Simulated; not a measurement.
Starting structure for a constructed model of the (111) surface of fcc Pt, a layer of Ga in place of the second plane (bottom of the slab: a bare face, its two planes held).

```xyz
6
Lattice="2.8072 0.0000 0.0000 -1.4036 2.4311 0.0000 0.0000 0.0000 27.5000" Properties=species:S:1:pos:R:3 pbc="T T T"
Pt     0.0000     1.6207     8.1038
Pt     1.4036     0.8104    10.3959
Pt     0.0000     0.0000    12.6880
Pt     0.0000     1.6207    14.9800
Ga     1.4036     0.8104    17.1881
Pt     0.0000     0.0000    19.3962
```

Method: PBE (plane waves to 420 eV, PAW).

Set-up: 6 atoms, 11.3 Å thick at the start; mesh 15x15x1; 0.1 eV smearing; dipole correction on; 2 atoms held, the rest relaxed; start symmetry kept, larger cells not searched; no spin, no spin-orbit, no U. Held atoms (counted from 1): 1, 2.

Question: Which atoms move most when this structure relaxes, how far, and what energy is gained?

Answer: the energy falls by 0.24 eV. It is one candidate, not shown to be the stable structure of the face. Moves over a fifth of the largest (Å, atoms counted from 1):

| atom | Δx | Δy | Δz |
|---|---|---|---|
| Pt6 | 0.00 | 0.00 | -0.31 |
| Ga5 | 0.00 | 0.00 | -0.12 |
| Pt4 | 0.00 | 0.00 | 0.09 |

Path of the relaxation:

```json
[
 {"step": "1", "E − E_final (eV)": "0.236", "largest force component (eV/Å)": "1.228"},
 {"step": "2", "E − E_final (eV)": "0.019", "largest force component (eV/Å)": "0.337"},
 {"step": "3", "E − E_final (eV)": "0.008", "largest force component (eV/Å)": "0.266"},
 {"step": "4", "E − E_final (eV)": "0.000", "largest force component (eV/Å)": "0.018"},
 {"step": "5", "E − E_final (eV)": "0.000", "largest force component (eV/Å)": "0.018"}
]
```
